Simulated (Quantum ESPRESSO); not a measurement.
# Several settings converged on Cr (Im-3m, 2 atoms in the cell)

```xyz
2
Lattice="2.8714 0.0000 0.0000 0.0000 2.8714 0.0000 0.0000 0.0000 2.8714" Properties=species:S:1:pos:R:3 pbc="T T T"
Cr     0.0000     0.0000     0.0000
Cr     1.4357     1.4357     1.4357
```
Moments meant for the start (each program seeds them in its own way; μB, in the order of the atoms Cr Cr): 1.5 -1.5.

Base method: PBE, GBRV 1.5 ultrasoft (PBE) pseudopotentials (plane waves; Quantum ESPRESSO).

Base settings: ecutwfc = 50 Ry; ecutrho = 400 Ry; occupations = smearing; smearing = fermi-dirac; degauss = 0.0073499 Ry; nspin = 2; potentials = {Cr1: cr_pbe_v1.5.uspp.F.UPF, Cr2: cr_pbe_v1.5.uspp.F.UPF}; K_POINTS = automatic 5 5 5 0 0 0; conv_thr = 1e-09 Ry; mixing_beta = 0.3.

Core times come from one kind of shared machine, to one figure; runs under 30 s give none.

**Zone-centre phonons against the cutoff**

In this ladder: ph.x.tr2_ph = 1e-14; ph.x.fildyn = dyn.G; dynmat.x.fildyn = dyn.G; dynmat.x.asr = simple. Moved along: ecutrho.

The mesh stays at the base's, so the ladder's end is converged at best in this setting alone.

Frequencies are those of the unrelaxed cell, without the LO-TO term of polar crystals.

Only quantities that move along the ladder and can be compared are tabulated.

These are the values that this program gave, and no reference: phonons of magnets with augmentation charges are unreliable in this version.

| ecutwfc | highest zone-centre frequency (cm⁻¹) |
|---|---|
| 25 Ry | 242.2 |
| 30 Ry | 206.5 |
| 35 Ry | 225.2 |
| 42 Ry | 224.2 |
| 50 Ry | 224.3 |
| 75 Ry | 226.3 |

Coarsest ecutwfc that holds the highest zone-centre frequency within 10 cm⁻¹ of the last step, with all finer ones: 35 Ry; the step before is off by 20 cm⁻¹.

**Zone-centre phonons against the mesh**

In this ladder: ph.x.tr2_ph = 1e-14; ph.x.fildyn = dyn.G; dynmat.x.fildyn = dyn.G; dynmat.x.asr = simple.

Frequencies are those of the unrelaxed cell, without the LO-TO term of polar crystals.

Only quantities that move along the ladder and can be compared are tabulated.

The magnetic state is not the same in all runs (site moments differ, or a search went on to a lower state), so steps between rows are not convergence errors alone.

These are the values that this program gave, and no reference: phonons of magnets with augmentation charges are unreliable in this version.

```csv
K_POINTS,highest zone-centre frequency (cm⁻¹),core time / last (rough)
automatic 3 3 3 0 0 0,155.2,0.06
automatic 7 7 7 0 0 0,245.7,0.2
automatic 11 11 11 0 0 0,247.5,0.5
automatic 14 14 14 0 0 0,247.1,1
```

Coarsest K_POINTS that holds the highest zone-centre frequency within 1 cm⁻¹ of the last step, with all finer ones: automatic 11 11 11 0 0 0; the step before is off by 1.4 cm⁻¹.

**Zone-centre phonons against the SCF threshold**

In this ladder: ph.x.tr2_ph = 1e-14; ph.x.fildyn = dyn.G; dynmat.x.fildyn = dyn.G; dynmat.x.asr = simple.

The mesh stays at the base's, so the ladder's end is converged at best in this setting alone.

Frequencies are those of the unrelaxed cell, without the LO-TO term of polar crystals.

Only quantities that move along the ladder and can be compared are tabulated.

These are the values that this program gave, and no reference: phonons of magnets with augmentation charges are unreliable in this version.

```csv
conv_thr,highest zone-centre frequency (cm⁻¹),core time / last (rough)
7.3e-05 Ry,216.5,0.9
7.3e-07 Ry,224.4,1.0
7.3e-09 Ry,224.3,1
7.3e-11 Ry,224.3,1
7.3e-13 Ry,224.3,1
```

Coarsest conv_thr that holds the highest zone-centre frequency within 2 cm⁻¹ of the last step, with all finer ones: 7.3e-07 Ry; the step before is off by 7.8 cm⁻¹.

On the base run: the starting cell has typed, rounded lattice constants, without a prior relaxation at this level. Its lattice was rescaled by up to half a per cent. The magnetic order is the one reached from the typed start; others were not searched systematically. Without a gap this mesh is coarse (it stands for a supercell whose shortest vector is 14 Å).
